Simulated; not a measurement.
## Worked sum: energy of one form of B over another

Subject: the energy of one form of B over another. The value is E(A) − E(B), in meV per atom.

A: B (Pm-3m), 6 atoms in the cell; this is a structure built by hand that this text hasn't matched to a measured one.
```yaml
crystal:
  lattice:
    - [4.15750, 0.00000, 0.00000]
    - [0.00000, 4.15750, 0.00000]
    - [0.00000, 0.00000, 4.15750]
  atoms:
    - { symbol: B, position: [0.19525, 0.50000, 0.50000] }
    - { symbol: B, position: [0.80475, 0.50000, 0.50000] }
    - { symbol: B, position: [0.50000, 0.19525, 0.50000] }
    - { symbol: B, position: [0.50000, 0.80475, 0.50000] }
    - { symbol: B, position: [0.50000, 0.50000, 0.19525] }
    - { symbol: B, position: [0.50000, 0.50000, 0.80475] }
```

B: B (R-3m), 12 atoms in the cell.
```
B
1.0
   -2.44918     4.24211     0.00000
   -4.89836     0.00000     0.00000
   -2.44918     1.41404     4.18189
B
12
Cartesian
 -2.44918   3.23472   1.36068
 -7.34754   2.42143   2.82121
 -0.87243   0.50370   1.36068
 -8.92430   5.15245   2.82121
 -4.02594   0.50370   1.36068
 -5.77079   5.15245   2.82121
 -4.89836   3.98641   3.87793
 -4.89836   1.66973   0.30396
 -3.89521   2.24890   3.87793
 -5.90152   3.40724   0.30396
 -5.90152   2.24890   3.87793
 -3.89521   3.40724   0.30396
```

Setting: static, neutral cells (PAW) whose structures rest at the PBE level. The program runs with its PAW set soft_1. Other levels take these structures. The lattices are those relaxed with PBE, so at other levels the solids can be strained. A dispersion term (D3(BJ), or D4 for r2SCAN) was computed beside these levels and is taken off wherever the name lacks it. Space groups of crystals are read within 0.01 Å. No phonons were computed, so the higher form may be unstable once its symmetry is let go.

Total energies of the cells in eV, at zero smearing width. They compare only within one column; the weights balance every element.

| cell | atoms | weight | r2SCAN |
|---|---|---|---|
| A: B (Pm-3m) | 6 | +2 | -936.15599 |
| B: B (R-3m) | 12 | −1 | -1878.64557 |

r2SCAN: 2 × (-936.15599) − (-1878.64557) = 6.334 eV; dividing by 12 atoms gives 528 meV/atom.

What follows from the r2SCAN value: Against the thermal energy at 300 K, k_BT = 25.9 meV, the difference of 527.8 meV per atom is 20 k_BT. To turn the order at 1000 K, where k_BT = 86.2 meV, the higher one would need 6.1 k_B per atom more entropy.
